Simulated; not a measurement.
Defect migration in cubic BaSnO3: interstitial Li, charge state +1. All values below come from PBE, PAW (plane waves to 420 eV).

60-site cell at the relaxed PBE lattice, one k-point at (0.250, 0.250, 0.250), smearing 0.05 eV, spin-restricted, no finite-size correction. Energies are static. Spin-orbit coupling is left out. PBE gaps are too small, and in this host the defect's levels may merge with the bands. The host phase is not the lowest at 0 K, so the defect can set off distortions of the whole cell. The charge state is imposed; whether it is stable for some Fermi level was not computed. Sites that were not tried may lie lower.

Barriers: single points on a 2×2×2 k-point mesh shifted by half a step at the bands' geometries.

The step: a concerted move, in which Li travels most. Atoms about the jump, Cartesian Å from the middle of the jump, before and after:

```csv
atom,x0,y0,z0,x1,y1,z1
Li1,1.04,0.00,1.04,-1.04,0.00,-1.04
O2,-0.92,0.00,1.04,-1.01,0.00,0.92
O3,-1.03,2.08,-1.05,-1.05,1.94,-1.05
O4,-1.03,-2.08,-1.05,-1.03,-1.94,-1.04
O5,1.05,-1.96,1.05,1.05,-2.11,1.05
O6,1.04,1.96,1.04,1.05,2.11,1.03
Ba7,1.04,0.00,-1.42,1.36,0.00,-1.05
Sn8,-1.04,-2.09,1.04,-1.04,-2.09,1.04
Sn9,-1.04,2.09,1.04,-1.04,2.09,1.04
Ba10,-3.13,0.00,-1.06,-3.45,0.00,-1.04
Ba11,1.04,0.00,3.51,1.04,0.00,3.14
O12,-1.04,0.00,-3.17,-1.04,0.00,-3.01
```

Q: Predict the transition state.

A: 
```json
[
 {"atom": "Li1", "x": "-0.23", "y": "0.00", "z": "0.13"},
 {"atom": "O2", "x": "-1.44", "y": "0.00", "z": "1.34"},
 {"atom": "O3", "x": "-0.97", "y": "1.74", "z": "-0.98"},
 {"atom": "O4", "x": "-0.98", "y": "-1.74", "z": "-0.98"},
 {"atom": "O5", "x": "0.97", "y": "-1.69", "z": "0.96"},
 {"atom": "O6", "x": "0.96", "y": "1.70", "z": "0.98"},
 {"atom": "Ba7", "x": "1.45", "y": "0.01", "z": "-1.43"},
 {"atom": "Sn8", "x": "-1.12", "y": "-2.14", "z": "1.10"},
 {"atom": "Sn9", "x": "-1.12", "y": "2.15", "z": "1.10"},
 {"atom": "Ba10", "x": "-3.14", "y": "0.00", "z": "-1.06"},
 {"atom": "Ba11", "x": "1.00", "y": "0.00", "z": "3.18"},
 {"atom": "O12", "x": "-0.94", "y": "0.01", "z": "-3.29"}
]
```
It lies 0.91 eV above the start and 0.77 eV above the end. The saddle point's order was not checked, and it lies on a symmetry element of the cell, where a band can be held.
